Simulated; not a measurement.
Start of a relaxation of fluorite-type CoSi2 (0 0 1) on cubic ZrO2 (0 0 1) (film strained to the substrate, started from cuts of the bulks and a machine-learned relaxation; slabs O10Zr6 and Co4Si8, which can lie off the formulas), prepared with a machine-learned potential:

```
CELL_PARAMETERS angstrom
      3.61756     0.00000    -0.01103
      0.00000     3.61756     0.00814
     -1.59626     1.56753    26.55502
ATOMIC_POSITIONS crystal
  O  0.48920 0.93970 0.08225
  O  0.98008 0.44522 0.06902
  O  0.61052 0.85901 0.28174
  O  0.10185 0.36657 0.26445
  O  0.05307 0.40753 0.16601
  O  0.56018 0.90116 0.18254
  O  0.68976 0.76378 0.47752
  O  0.18585 0.26651 0.46408
  O  0.14900 0.32156 0.36374
  O  0.65699 0.81348 0.38001
  Zr 0.00736 0.92666 0.12347
  Zr 0.45926 0.45921 0.02546
  Zr 0.12934 0.84049 0.32212
  Zr 0.58203 0.38331 0.22274
  Zr 0.20787 0.74045 0.51664
  Zr 0.66612 0.29406 0.42128
  Co 0.74382 0.05132 0.76169
  Co 0.20937 0.61546 0.65397
  Co 0.88460 0.96944 0.97740
  Co 0.32189 0.50752 0.86840
  Si 0.21711 0.08506 0.70829
  Si 0.72868 0.57492 0.70887
  Si 0.66866 0.59596 0.60119
  Si 0.14312 0.12300 0.60019
  Si 0.35744 0.98344 0.92509
  Si 0.85188 0.48877 0.92457
  Si 0.79249 0.52847 0.81666
  Si 0.27141 0.02898 0.81611
```

Calculation: PBE (plane waves to 420 eV, PAW). Spin–orbit coupling is left out; the runs are not spin-polarised. Its k-point mesh 9×9×1, Fermi–Dirac width 0.05 eV.

Held fixed: cell quantities a, b, gamma; free forces relaxed under 0.04 eV/Å.

### Question
What does it relax into, and how much energy is released?

### Answer
The energy falls by 0.504 eV, and the end has space group P1.

```
CELL_PARAMETERS angstrom
      3.61756    -0.00009     0.01248
      0.00000     3.61752     0.01941
     -1.42323     1.64987    26.70432
ATOMIC_POSITIONS crystal
  O  0.52435 0.92581 0.08804
  O  0.02289 0.43373 0.07235
  O  0.59249 0.82630 0.28561
  O  0.08507 0.33638 0.26580
  O  0.04621 0.38519 0.16824
  O  0.55248 0.87581 0.18704
  O  0.66364 0.72904 0.47980
  O  0.15760 0.23730 0.46323
  O  0.12069 0.28671 0.36425
  O  0.62772 0.77699 0.38338
  Zr 0.04121 0.90474 0.12827
  Zr 0.51312 0.45270 0.03375
  Zr 0.10691 0.80622 0.32458
  Zr 0.57100 0.35640 0.22632
  Zr 0.17775 0.70969 0.51839
  Zr 0.64284 0.25759 0.42266
  Co 0.76454 0.09108 0.75704
  Co 0.22651 0.64369 0.65153
  Co 0.84407 0.98558 0.96956
  Co 0.30704 0.53753 0.86499
  Si 0.24581 0.11692 0.70543
  Si 0.74608 0.61677 0.70532
  Si 0.70771 0.66904 0.60071
  Si 0.20637 0.17022 0.59813
  Si 0.32875 0.01066 0.91922
  Si 0.82443 0.51043 0.91946
  Si 0.78658 0.56427 0.81120
  Si 0.28511 0.06421 0.81122
```
